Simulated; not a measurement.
# A computed series for Ba2TiO4: pressure series

Start from Ba2TiO4 (space group P4/mmm, No. 123; a = 3.9277 Å, c = 8.5441 Å; a cell from a computed database, its experimental status unchecked).

Cell and atoms are relaxed at each pressure.

Computed with r2SCAN+rVV10 (plane waves to 500 eV, PAW, no spin-orbit coupling).

```csv
variant,density,smallest direct gap,c/a ratio,shortest interatomic distance
base,4.87 g/cm³,2.43 eV,2.175,1.964 Å
pressure 0.3 GPa,5.03 g/cm³,2.44 eV,2.115,1.961 Å
pressure 0.7 GPa,5.16 g/cm³,2.44 eV,2.070,1.958 Å
pressure 1.5 GPa,5.33 g/cm³,2.44 eV,2.020,1.953 Å
pressure 3 GPa,5.54 g/cm³,2.44 eV,1.970,1.945 Å
pressure 5 GPa,5.73 g/cm³,2.43 eV,1.934,1.935 Å
pressure 7.5 GPa,5.90 g/cm³,2.37 eV,1.907,1.924 Å
pressure 10 GPa,6.05 g/cm³,2.32 eV,1.888,1.915 Å
```

Load acts through the strain it causes; cell and atoms are relaxed under it. Whether these cells are dynamically stable was not tested. Competing high-pressure phases were not computed. All final runs are without spin polarisation.

The program is a quantum-chemistry and plane-wave code.
